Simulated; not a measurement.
TmRh₂ (Fd-3m, No. 227) was calculated with PBEsol (plane waves, PAW).

Settings: plane-wave cutoff 520 eV, 14×14×14 k mesh, Fermi–Dirac smearing 0.05 eV, spin-polarised with parallel moments, scalar-relativistic PAW data made under PBE.

Cell (relaxed at this level):

```yaml
crystal:
  lattice:
    - [0.00000, 3.70624, 3.70624]
    - [3.70624, 0.00000, 3.70624]
    - [3.70624, 3.70624, 0.00000]
  atoms:
    - { symbol: Rh, position: [0.62500, 0.62500, 0.62500] }
    - { symbol: Rh, position: [0.12500, 0.62500, 0.62500] }
    - { symbol: Rh, position: [0.62500, 0.62500, 0.12500] }
    - { symbol: Rh, position: [0.62500, 0.12500, 0.62500] }
    - { symbol: Tm, position: [0.00000, 0.00000, 0.00000] }
    - { symbol: Tm, position: [0.25000, 0.25000, 0.25000] }
```

**Question.** Estimate the bulk modulus that the calculation returns.

**Answer.** 
- bulk modulus: 163 GPa

The run finds no gap.

Note: the magnetic order was assumed, not searched for or taken from measurement; the bulk modulus is −V dP/dV from two relaxed cells at ±2 % in volume; the 4f shell is treated without U or exact exchange, so its levels and filling can be wrong.

The run started spin-polarised and ended ferromagnetic, with 3.25 μB per cell.

Spin–orbit coupling is not included.

Computed values are for the static lattice.

It cost roughly 18 core-minutes of CPU time.

The program is a code for electronic structure.
